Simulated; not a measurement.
The parent structure is Mo in the bcc (W type) structure (space group Im-3m, No. 229; a = 3.1607 Å).

Structures relaxed with PBE (PAW; 420 eV plane waves; no spin-orbit coupling).

Base:

Simulated powder pattern, Mo Kα, λ = 0.71073 Å (kinematic, ideal powder, no thermal factors, no anomalous dispersion; the 10 strongest lines at most, above 2 %, up to 2θ = 40°):

```csv
2θ (°),I/Imax (%),hkl
18.30,100,(110)
25.99,18,(200)
31.97,38,(211)
37.08,12,(220)
```

It is then changed as follows: Cr replaces 75.0 % of the Mo, ordered in a cell of 4 atoms (starting symmetry P4/mmm) and fully relaxed.

Starting cell:

```xyz
4
Lattice="0.0000 0.0000 -2.9325 -2.9325 -2.9325 0.0000 -2.9325 2.9325 0.0000" Properties=species:S:1:pos:R:3 pbc="T T T"
Cr     0.0000     0.0000     0.0000
Mo    -4.3988     1.4663    -1.4663
Cr    -1.4663     1.4663    -1.4663
Cr    -2.9325     0.0000     0.0000
```

After the change:

Simulated powder pattern, Mo Kα, λ = 0.71073 Å (kinematic, ideal powder, no thermal factors, no anomalous dispersion; the 10 strongest lines at most, above 2 %, up to 2θ = 40°):

```
2θ (°)  I/Imax (%)    hkl
------  ----------  -----
9.78           8.3  (100)
16.94          4.4  (101)
19.60          100  (111)
19.63           50  (200)
27.81          8.4  (002)
27.90           17  (220)
34.27           16  (202)
34.33           32  (311)
39.80          9.6  (222)
39.87          4.8  (400)
```

The indices refer to each structure's own conventional cell; one index is shown for lines that coincide. The space group is now P4/mmm (No. 123).

The magnetic state is the one reached from the starting moments; the real material's order can differ, and small cells can't hold many antiferromagnetic ones. These are small ordered cells, not random alloys; other orderings at the same x differ. Whether these cells are dynamically stable was not tested. The Cr moments were started parallel, but Cr3Mo ended with antiparallel ones (about 0.8 μB on two Cr atoms, −1.2 μB on the third and −0.3 μB on Mo). Spin-polarised in the final run: Cr3Mo; the other runs are not.
